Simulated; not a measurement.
Consider a (001) superlattice of 3 unit cells of SrTiO3 and 1 of LaAlO3 (both in the cubic perovskite type), in-plane lattice that of LaAlO3; the cell holds Sr3O12Ti3La1Al1 (LaAlO3 held in this type, which need not be the stable form; untilted, as the cell's symmetry holds it, where a distortion can lie lower).

Level of theory: PBE (plane waves to 420 eV, PAW). No spin–orbit coupling; the runs are not spin-polarised. Its k-point mesh 10×10×3, Fermi–Dirac width 0.05 eV.

Predict its period.


| Property | Result |
|---|---|
| period | 16.15 Å |
| in-plane lattice vector | 3.812 Å |
| strain of bulk SrTiO3 held on this lattice, in plane and along the normal | -3.15 %, then +2.21 % |
